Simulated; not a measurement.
Start from Ir in the fcc (Cu type) structure (space group Fm-3m, No. 225).

```
CELL_PARAMETERS angstrom
      0.00000     1.92252     1.92252
      1.92252     0.00000     1.92252
      1.92252     1.92252     0.00000
ATOMIC_POSITIONS crystal
  Ir 0.00000 0.00000 0.00000
```

The other end (x = 1) is Au in the fcc (Cu type) structure (space group Fm-3m, No. 225): 17.53 Å³/atom, gap zero.

Level of theory: r2SCAN, scalar-relativistic without spin-orbit coupling, earlier PAW set.

Perturbation: Au replaces 33.3 % of the Ir, ordered in a cell of 3 atoms (starting symmetry P-3m1) and fully relaxed.

Tabulated Pauling electronegativity and covalent radius: Ir 2.20, 1.41 Å; Au 2.54, 1.36 Å.

Starting cell:

```yaml
crystal:
  lattice:
    - [-1.97123, 0.00000, -1.97123]
    - [1.97123, -1.97123, 0.00000]
    - [-3.94246, -3.94246, 3.94246]
  atoms:
    - { symbol: Au, position: [0.00000, 0.00000, 0.00000] }
    - { symbol: Ir, position: [0.33333, 0.66667, 0.66667] }
    - { symbol: Ir, position: [0.66667, 0.33333, 0.33333] }
```

Q: What does the calculation give for the deviation of the volume from the linear and mixing energy after the change?

A: The deviation of the volume from the linear (Vegard-type) interpolation comes out as -0.5 %; the mixing energy is +0.23 eV/atom (to 0.01 eV only: unlike meshes or grids).

Each cell is one ordered arrangement of few atoms, which overstates ordering effects compared with a random alloy. Stability against distortions was not tested. All final runs are without spin polarisation.
